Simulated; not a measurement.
# A 2x2 cell of the 1x1 (111) surface of fcc Al, relaxed from a rattled start

These are PBE (plane waves to 420 eV, PAW) values and carry that method's errors.

Model: 16-atom slab, 7.0 Å thick at the start (thin: gaps and levels are the slab's own), 6x6x1 mesh, Fermi-Dirac 0.1 eV, dipole correction, 8 atoms held, the rest relaxed; no symmetry held; no spin, no spin-orbit, no U.

| Quantity | Result |
|---|---|
| work function of the top face | 4.03 eV |
| energy released by relaxation | 0.22 eV |
| energy gained against the symmetric clean supercell | 0.000 eV |
| cost | roughly 90 core-seconds |
